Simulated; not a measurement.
Structure of liquid or glassy (it is in mid-quench) Si30N40Li (periodic cell): The frame is taken from the quench, at a set temperature of 2392 K (mean kinetic temperature of the ramp that ends there 2877 K), run with the CHGNet potential and a short-range wall. N atoms were pushed apart under 1.9 Å during the dynamics, to hinder bonds among them. The volume is set by the preparation, not predicted. It is a model cell: composition and starting density were chosen by hand, and all elements were melted together. Formal charges leave 1 electron over. Levels lie close to the Fermi energy in this frame, and no moments were tried. The stretch lasted under a few ps.

```yaml
crystal:
  lattice:
    - [9.26236, 0.00000, 0.00000]
    - [0.00000, 9.26236, 0.00000]
    - [0.00000, 0.00000, 9.26236]
  atoms:
    - { symbol: Si, position: [0.25766, 0.63267, 0.29546] }
    - { symbol: Si, position: [0.38384, 0.13460, 0.16323] }
    - { symbol: Si, position: [0.04084, 0.33933, 0.59650] }
    - { symbol: Si, position: [0.12413, 0.59008, 0.56009] }
    - { symbol: Si, position: [0.66659, 0.05866, 0.87259] }
    - { symbol: Si, position: [0.95304, 0.89888, 0.63475] }
    - { symbol: Si, position: [0.18572, 0.85423, 0.79398] }
    - { symbol: Si, position: [0.92789, 0.19169, 0.76532] }
    - { symbol: Si, position: [0.84261, 0.54304, 0.37732] }
    - { symbol: Si, position: [0.92713, 0.92363, 0.99154] }
    - { symbol: Si, position: [0.38776, 0.86420, 0.25260] }
    - { symbol: Si, position: [0.47940, 0.24041, 0.76912] }
    - { symbol: Si, position: [0.29419, 0.37384, 0.23668] }
    - { symbol: Si, position: [0.68518, 0.85206, 0.11593] }
    - { symbol: Si, position: [0.56109, 0.10740, 0.61104] }
    - { symbol: Si, position: [0.23700, 0.10301, 0.54363] }
    - { symbol: Si, position: [0.55203, 0.49357, 0.71544] }
    - { symbol: Si, position: [0.14370, 0.13401, 0.25176] }
    - { symbol: Si, position: [0.14375, 0.66234, 0.04052] }
    - { symbol: Si, position: [0.57354, 0.53628, 0.25634] }
    - { symbol: Si, position: [0.37066, 0.79827, 0.57317] }
    - { symbol: Si, position: [0.80952, 0.58452, 0.02250] }
    - { symbol: Si, position: [0.88941, 0.00466, 0.34313] }
    - { symbol: Si, position: [0.83405, 0.15107, 0.09108] }
    - { symbol: Si, position: [0.55365, 0.36540, 0.00215] }
    - { symbol: Si, position: [0.45162, 0.80935, 0.96282] }
    - { symbol: Si, position: [0.94242, 0.54978, 0.81115] }
    - { symbol: Si, position: [0.67449, 0.22852, 0.33651] }
    - { symbol: Si, position: [0.66682, 0.81374, 0.45548] }
    - { symbol: Si, position: [0.64353, 0.72770, 0.71932] }
    - { symbol: N, position: [0.59231, 0.88130, 0.86767] }
    - { symbol: N, position: [0.39706, 0.51270, 0.27340] }
    - { symbol: N, position: [0.72701, 0.89998, 0.29106] }
    - { symbol: N, position: [0.96998, 0.00252, 0.80536] }
    - { symbol: N, position: [0.83991, 0.21708, 0.93157] }
    - { symbol: N, position: [0.72999, 0.08058, 0.68466] }
    - { symbol: N, position: [0.69968, 0.63101, 0.36119] }
    - { symbol: N, position: [0.48893, 0.29297, 0.17876] }
    - { symbol: N, position: [0.14606, 0.43876, 0.71970] }
    - { symbol: N, position: [0.28772, 0.96046, 0.66817] }
    - { symbol: N, position: [0.49928, 0.64813, 0.62811] }
    - { symbol: N, position: [0.16825, 0.50397, 0.20923] }
    - { symbol: N, position: [0.73591, 0.57194, 0.84913] }
    - { symbol: N, position: [0.74765, 0.82038, 0.61077] }
    - { symbol: N, position: [0.69440, 0.45002, 0.09148] }
    - { symbol: N, position: [0.98192, 0.55497, 0.99245] }
    - { symbol: N, position: [0.61887, 0.31101, 0.68054] }
    - { symbol: N, position: [0.73911, 0.39198, 0.33254] }
    - { symbol: N, position: [0.09419, 0.81882, 0.96651] }
    - { symbol: N, position: [0.54227, 0.71609, 0.11245] }
    - { symbol: N, position: [0.55987, 0.20749, 0.92417] }
    - { symbol: N, position: [0.22781, 0.21252, 0.09929] }
    - { symbol: N, position: [0.42923, 0.42259, 0.85454] }
    - { symbol: N, position: [0.30564, 0.04579, 0.31506] }
    - { symbol: N, position: [0.97957, 0.00528, 0.48885] }
    - { symbol: N, position: [0.54037, 0.15302, 0.43086] }
    - { symbol: N, position: [0.10980, 0.20695, 0.48067] }
    - { symbol: N, position: [0.47163, 0.82917, 0.43739] }
    - { symbol: N, position: [0.77160, 0.99676, 0.03568] }
    - { symbol: N, position: [0.90081, 0.37451, 0.72833] }
    - { symbol: N, position: [0.80029, 0.14414, 0.26813] }
    - { symbol: N, position: [0.05264, 0.73110, 0.68836] }
    - { symbol: N, position: [0.24483, 0.77278, 0.18086] }
    - { symbol: N, position: [0.37970, 0.19640, 0.63729] }
    - { symbol: N, position: [0.98424, 0.47753, 0.47424] }
    - { symbol: N, position: [0.22948, 0.71247, 0.46895] }
    - { symbol: N, position: [0.00948, 0.01318, 0.18849] }
    - { symbol: N, position: [0.43868, 0.98887, 0.05425] }
    - { symbol: N, position: [0.81957, 0.78532, 0.01870] }
    - { symbol: N, position: [0.32283, 0.75388, 0.86084] }
    - { symbol: Li, position: [0.31202, 0.57760, 0.79065] }
```

Computed with PBE, scalar-relativistic without spin-orbit coupling (plane waves to 420 eV, PAW). Sampling: the zone centre alone; Fermi-Dirac width 0.1 eV; no spin polarisation, though the count of electrons is odd. One k-point is coarse where levels lie close to the Fermi energy, as here: forces can move by some tenths of an eV/Å on a denser mesh.

Q: What static pressure (without the ions' kinetic part) does the frame have on this sampling and cutoff?

A: 9.38 GPa

Q: Which atoms bear the largest forces, and how large is the r.m.s. force component?

A: Si12 (9.56 eV/Å along [-0.36, 0.75, 0.55]), N69 (9.35 eV/Å along [-0.04, -0.98, 0.17]), Si10 (8.21 eV/Å along [0.93, -0.32, -0.21]), Si15 (8.06 eV/Å along [0.33, 0.22, -0.92]), N37 (7.97 eV/Å along [-0.47, 0.84, 0.26]), Si28 (7.95 eV/Å along [-0.83, 0.41, 0.37]), Si29 (7.64 eV/Å along [-0.26, -0.14, -0.96]), N59 (7.48 eV/Å along [-0.82, 0.56, -0.13]). The r.m.s. component is 2.64 eV/Å.
